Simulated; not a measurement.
Band offset of BaS/BaSe (001) on BaSe by the potential line-up, from a (001) superlattice of 6 layers of BaS and 6 of BaSe (both in the rock salt type), in-plane lattice that of BaSe; the cell holds Ba12S6Se6. Offsets are the edge of BaSe less that of BaS.

These are PBE (plane waves to 420 eV, PAW) values and carry that method's errors. Scalar-relativistic, without spin–orbit coupling; PBE gaps are too small against experiment. Its k-point mesh 5×5×1, Fermi–Dirac width 0.01 eV.

| quantity (eV) | BaS | BaSe |
|---|---|---|
| valence edge over the bulk's mean potential (PBE) | 1.653 | 1.445 |
| conduction edge over the same (PBE) | 3.850 | 3.467 |

In the superlattice the mean electrostatic potential energy in BaSe lies +0.490 eV against that in BaS (PBE).

Q: Work out the offsets and the type of alignment.

A: Valence: 1.445 − (1.653) + (+0.490) = +0.282 eV. Conduction: 3.467 − (3.850) + (+0.490) = +0.107 eV. The junction is type II (staggered).
